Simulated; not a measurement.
The parent structure is PbF2 in the fluorite structure (space group Fm-3m, No. 225; a = 6.001 Å). Axes: x, y, z lie along the cube axes.

Level of theory: Kohn–Sham DFT with the PBE functional, run with PAW and 420 eV plane waves, without spin-orbit coupling.

The change: uniaxial strain ε_zz = +1.00 %, all other strain components held at zero, atoms relaxed at fixed cell.

### Question
Predict the stress tensor and what it implies for the stiffness.

### Answer
Stress of the strained cell less that of the base (GPa, compression positive):
```
  -0.47    0.00    0.00
   0.00   -0.47    0.00
   0.00    0.00   -1.01
```

Then −Δσ_ii/ε with ε = 0.0100 gives relaxed-ion elastic constants: C33 ≈ 101 GPa, C13 ≈ 47 GPa and C23 ≈ 47 GPa.

No phonon test of stability was made.
